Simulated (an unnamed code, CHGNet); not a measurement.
## Antifluorite K2Te: lattice constant a by level of theory

No measured value is used here.

```
level (code)           value (Å)
---------------------  ---------
CHGNet 0.3.0 (CHGNet)      8.263
LDA (unnamed code)               7.926
PBE (unnamed code)               8.232
PBEsol (unnamed code)            8.092
PBE-D3(BJ) (unnamed code)        8.078
PBE-D4 (unnamed code)            8.147
HSE06 (unnamed code)             8.194
PBE0 (unnamed code)              8.192
```

CHGNet 0.3.0, LDA, PBE, PBEsol, PBE-D3(BJ), PBE-D4, HSE06, PBE0: the relaxation could not lower the start's symmetry, so the cell can be a saddle point above a distorted one. Cutoffs and k meshes differ between the levels. The unnamed code's density-functional and Hartree–Fock values are scalar-relativistic unless marked +SOC, with PAW data made under PBE.

Machine-learned potentials (CHGNet 0.3.0) are trained on DFT data, which may include these solids.

The unnamed code is an electronic-structure program.
